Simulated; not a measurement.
**ZnSiP2: transverse stress against strain**

ZnSiP2 (chalcopyrite, I-42d, 18.267 Å³/atom at rest, c along z) under a strain ε along c (axis z), the other axes held. LDA in a plane-wave DFT program (PAW, default set), 420 eV, 9×9×9 Γ-centred mesh, Fermi-Dirac smearing 0.05 eV; ions are relaxed within the symmetry of each cell. Stress is positive for a compressed cell.

Here s stands for strain and y for stress xx.

```
strain (%)  stress xx (GPa)
----------  ---------------
-3.00                     ?
-1.50                  1.14
-0.75                  0.55
0.00                  -0.01
0.75                  -0.54
1.50                  -1.04
```

### Question
Using a straight line, estimate the missing y at s = -3.00 from the other rows, showing the fit.

### Answer
Means: s 0, y 0.020. About the means, the sum of products is -4.0875 and the sum of squares of s is 5.6250; the slope is their ratio. Least squares gives y = 0.020 - 0.7267·s. Residuals (row less fit): 0.030, -0.015, -0.030, -0.015, 0.030; standard error 0.032 (degrees of freedom: 3). The slope gives the elastic constant C13 = 73 ± 1.4 GPa. At the withheld row, y = 0.020 - 0.7267 × (-3.00) = 2.200 GPa. The calculation gives 2.43 GPa, 0.230 GPa above the prediction (6.6 % of the range of y in the table). The row lies outside the fitted rows, so this is an extrapolation. From the scatter of the fitted rows alone, a prediction at this place has a standard error of 0.054 GPa, so the miss is 4.3 times that.

One order more, fitted to all 9 runs of the series, follows each within 0.01, so the miss is the next term of a smooth law. Rows are the converged runs of the series near zero and its far end; series whose fitted rows scatter by over a few per cent of the range, as at a crossing or softening among them, aren't shown in this form. Most that stay on the fit to the last digits aren't either.
